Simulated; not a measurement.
```yaml
crystal:
  lattice:
    - [4.19022, 0.00000, 0.00000]
    - [0.00000, 5.92528, 0.00000]
    - [0.00000, 0.00000, 37.30798]
  atoms:
    - { symbol: Be, position: [0.00000, 0.93288, 0.99635] }
    - { symbol: Te, position: [0.50000, 0.16935, 0.00308] }
    - { symbol: Be, position: [0.50000, 0.43288, 0.05522] }
    - { symbol: Te, position: [0.00000, 0.66935, 0.04848] }
    - { symbol: Cd, position: [0.00000, 0.99799, 0.10359] }
    - { symbol: S, position: [0.50000, 0.25732, 0.10335] }
    - { symbol: Cd, position: [0.50000, 0.51153, 0.15994] }
    - { symbol: S, position: [0.00000, 0.76071, 0.16139] }
    - { symbol: Cd, position: [0.00000, 0.01139, 0.21732] }
    - { symbol: S, position: [0.50000, 0.26145, 0.21633] }
    - { symbol: Cd, position: [0.50000, 0.51001, 0.27274] }
    - { symbol: S, position: [0.00000, 0.76009, 0.27320] }
    - { symbol: Cd, position: [0.00000, 0.01009, 0.32933] }
    - { symbol: S, position: [0.50000, 0.26023, 0.32901] }
    - { symbol: Cd, position: [0.50000, 0.50952, 0.38526] }
    - { symbol: S, position: [0.00000, 0.75965, 0.38540] }
    - { symbol: Cd, position: [0.00000, 0.00946, 0.44157] }
    - { symbol: S, position: [0.50000, 0.25961, 0.44146] }
    - { symbol: Cd, position: [0.50000, 0.50929, 0.49766] }
    - { symbol: S, position: [0.00000, 0.75943, 0.49772] }
    - { symbol: Cd, position: [0.00000, 0.00929, 0.55390] }
    - { symbol: S, position: [0.50000, 0.25943, 0.55384] }
    - { symbol: Cd, position: [0.50000, 0.50946, 0.60999] }
    - { symbol: S, position: [0.00000, 0.75961, 0.61010] }
    - { symbol: Cd, position: [0.00000, 0.00952, 0.66630] }
    - { symbol: S, position: [0.50000, 0.25965, 0.66616] }
    - { symbol: Cd, position: [0.50000, 0.51009, 0.72224] }
    - { symbol: S, position: [0.00000, 0.76023, 0.72255] }
    - { symbol: Cd, position: [0.00000, 0.01001, 0.77883] }
    - { symbol: S, position: [0.50000, 0.26009, 0.77836] }
    - { symbol: Cd, position: [0.50000, 0.51139, 0.83424] }
    - { symbol: S, position: [0.00000, 0.76145, 0.83523] }
    - { symbol: Cd, position: [0.00000, 0.01153, 0.89163] }
    - { symbol: S, position: [0.50000, 0.26071, 0.89018] }
    - { symbol: Cd, position: [0.50000, 0.49799, 0.94798] }
    - { symbol: S, position: [0.00000, 0.75732, 0.94821] }
```

All values below come from PBE (plane waves to 420 eV, PAW). No spin–orbit coupling; with elements this heavy it can move edges by tenths of an eV. Its k-point mesh 6×4×1, Fermi–Dirac width 0.01 eV.

Q: This cell holds two materials in layers. Name them, and give its gap.

A: A (110) superlattice of 2 layers of BeTe and 16 of CdS (both in the zinc blende type), in-plane lattice that of CdS; the cell holds Be2Te2Cd16S16 (CdS held in this type, which need not be the stable form).
- strain of bulk BeTe held on this lattice, in plane and along the normal: +4.63 %, then -1.69 %
- PBE gap of the superlattice over the mesh and listed points off it: 0.63 eV
